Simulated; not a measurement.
Li on a cation site across 4 hosts. Calculation: PBE, PAW (plane waves to 420 eV). Charged cells are image-corrected; levels hold to tenths of an eV, spin–orbit coupling is left out, only levels at least 0.1 eV inside the gap count, hosts with a level within 0.25 eV of an edge are left out, and each defect is the lowest state found from one start.

```
host             site at the start     sites, k-points  gap (eV)  localised charge states  levels above the VBM (eV)
---------------  -----------------  ------------------  --------  -----------------------  -------------------------
rock-salt PbS          the Pb site   64, 2×2×2 shifted      0.49                       −1        none; −1 throughout
zinc-blende ZnS        the Zn site   64, 2×2×2 shifted      2.01                       −1        none; −1 throughout
wurtzite ZnO           the Zn site  192, 2×2×2 shifted      0.74                       −1        none; −1 throughout
beta Ga2O3          the Ga(2) site  120, 2×2×2 shifted      2.01                   −1, −2               (−1/−2) 0.68
```

The lowest level as a share of the gap: beta Ga2O3: 0.68 / 2.01 = 0.34. No level in rock-salt PbS, zinc-blende ZnS, wurtzite ZnO.
